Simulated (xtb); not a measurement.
xtb 6.7.1, GFN2-xTB: W(O)(NtBu)(F)(NMe2) (C[N](C)[W](=[O])([F])=[N]C(C)(C)C), 26 atoms. The geometry is a generated start, not checked to be a minimum at this level.

* **method**: GFN2-xTB
* **--acc**: 1 (default)
* **--etemp (K)**: 300 (default)
* **detailed input (--input)**: none: ANC optimiser, Lindh (1995) Hessian, microcycle=20, maxdispl=1.0, hlow=0.01 (default)
* **basis functions**: 65
* **valence electrons**: 68

```xyz
26

W     -0.6810     1.0143     0.9779
O      0.6476     1.4075     1.9486
N     -0.2175     0.5359    -0.6790
C      0.8336     0.4058    -1.6291
C      0.4893     1.1579    -2.9265
C      2.0972     1.0185    -0.9851
C      1.0760    -1.0829    -1.9363
H      1.3213     1.1147    -3.6261
H     -0.3877     0.7147    -3.3925
H      0.2697     2.1974    -2.6926
H      2.9717     0.8983    -1.6207
H      1.9197     2.0802    -0.8015
H      2.2645     0.5255    -0.0192
H      1.8921    -1.2009    -2.6439
H      1.3187    -1.6008    -1.0101
H      0.1747    -1.5219    -2.3572
F     -2.0169     2.4073     0.9186
N     -1.4753    -0.5845     1.7980
C     -1.8521    -0.1546     3.1466
C     -1.2385    -2.0223     1.7637
H     -2.7836    -0.6498     3.4628
H     -1.0689    -0.4086     3.8803
H     -2.0290     0.9349     3.1642
H     -0.4379    -2.2995     2.4668
H     -2.1446    -2.5782     2.0402
H     -0.9431    -2.3090     0.7518
```

Charge 0 and multiplicity 1 are set for this test and not shown to be the ground state.

The structure is relaxed from this start with --opt LEVEL for the levels crude, sloppy, loose, lax, normal, tight, vtight, extreme, once each. Up to the end of the extreme run atoms move by at most 1.6 Å along an axis.

Question: What is the loosest level that ends within 1 meV of the extreme run, and how many cycles does it take?

Answer: tight: 86 cycles against 90, ending 0.0070 meV above.

| level | cycles | energy above the extreme run (meV) | gradient norm (eV/Å) |
|---|---|---|---|
| crude | 1 | 95 | 0.14 |
| sloppy | 1 | 95 | 0.14 |
| loose | 1 | 95 | 0.14 |
| lax | 4 | 92 | 0.11 |
| normal | 12 | 88 | 0.012 |
| tight | 86 | under 0.01 | 0.0072 |
| vtight | 90 | under 0.01 | 0.0019 |
| extreme | 90 | — | 0.0019 |
